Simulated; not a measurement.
Reference: HfH$_{2}$ (I4/mmm), PBEsol, DFPT electron-phonon coupling, linearised Boltzmann equation (plane waves, PAW, scalar-relativistic); geometry: relaxed with this functional, without spin-orbit coupling.

```
CELL_PARAMETERS angstrom
     -1.73754     1.73754     2.10311
      1.73754    -1.73754     2.10311
      1.73754     1.73754    -2.10311
ATOMIC_POSITIONS crystal
  Hf 0.00000 0.00000 0.00000
  H  0.25000 0.75000 0.50000
  H  0.75000 0.25000 0.50000
```

| Item | Value |
|---|---|
| resistivity at 300 K | 11.3 μΩ·cm |
| mean free path at 300 K | 17.9 nm |
| electron-phonon coupling λ | 0.194 |
| logarithmic mean phonon energy | 17.3 meV |

Task: Swap Hf for Zr, keeping the structure type. How do these values move?

Result: ZrH$_{2}$ (I4/mmm): volume per atom 8.5 to 8.9 Å³; resistivity at 300 K stays about the same (11.3 μΩ·cm to 12.4 μΩ·cm); mean free path at 300 K stays about the same (17.9 nm to 17.0 nm); electron-phonon coupling λ stays about the same (0.194 to 0.182); logarithmic mean phonon energy rises (17.3 meV to 22 meV).

Moves up to 13 % count as about the same. Metals; harmonic phonons alone scatter; means over directions. The mean free path is weighted by the current that each state carries. Halving the electron mesh moves these values by up to 9 %; q meshes are mostly untested. Spin-orbit coupling is left out.

Formula and space group known from diffraction (Crystallography Open Database), not checked to be the room-temperature form: HfH2 (I4/mmm), ZrH2 (I4/mmm). The missing spin-orbit coupling matters most for HfH2 (I4/mmm).
